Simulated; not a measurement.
Results of PBEsol (PAW) for MgO2H2 (P-3m1, No. 164).

Numerical settings: plane-wave cutoff 520 eV, 12×12×8 k mesh (along the axes of the cell as run), Fermi–Dirac smearing 0.01 eV, scalar-relativistic PAW data made under PBE.

Computed at the level's own relaxed cell.

```yaml
crystal:
  lattice:
    - [1.57534, -2.72856, 0.00000]
    - [1.57534, 2.72856, 0.00000]
    - [0.00000, 0.00000, 4.58017]
  atoms:
    - { symbol: Mg, position: [0.00000, 0.00000, 0.00000] }
    - { symbol: H, position: [0.33333, 0.66667, 0.43931] }
    - { symbol: H, position: [0.66667, 0.33333, 0.56069] }
    - { symbol: O, position: [0.33333, 0.66667, 0.22668] }
    - { symbol: O, position: [0.66667, 0.33333, 0.77332] }
```

Question: List the 11 lowest band energies at Γ above −25 eV (eV, relative to the valence band maximum), grouping those that round alike.

Answer: At Γ: -18.24, -16.80, -6.90, -3.11, -0.75 (×2), 0.00 (×2), 4.37, 8.08, 12.88.

The program is an electronic-structure code.
